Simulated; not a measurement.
The reference is RbBr in the rock salt structure (space group Fm-3m, No. 225; a = 7.0177 Å). Axes: x, y, z lie along the cube axes.

Computed with DFT with PBE, PAW potentials and a 420 eV plane-wave cutoff, without spin-orbit coupling.

Now apply this change: a free-standing slab of 3 layers (6 atoms, 2 a layer) is cut normal to the z axis, with 15 Å of vacuum and the in-plane cell held at bulk.

Problem. What does the calculation give for the excess energy per area of both faces after the change?

Solution. The excess energy per area of both faces (slab less bulk energy over the cell's area: twice a surface energy) is 0.18 J/m².

Problem. What happens to the gap character?

Solution. The gap character amounts to direct at Γ.

The excess energy carries the mismatch between the slab's and the bulk's meshes. No phonon test of stability was made. Labels are those of the standard path for the cell's own space group.
